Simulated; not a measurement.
CsCl-type AlPd (cell taken from a computed entry), treated with r²SCAN (plane waves, PAW).

Run with plane-wave cutoff 560 eV, 18×18×18 k mesh, Fermi–Dirac smearing 0.05 eV, scalar-relativistic PAW data made under PBE.

Computed at the level's own relaxed cell.

Give the computed lattice constant a and bulk modulus.


- lattice constant a = 3.052 Å
- bulk modulus = 170 GPa

The run finds no gap.

Note: the relaxation could not lower the start's symmetry, so the cell can be a saddle point above a distorted one; the bulk modulus is −V dP/dV from two relaxed cells at ±2 % in volume.

Computed values are for the static lattice.

The program is an electronic-structure code.
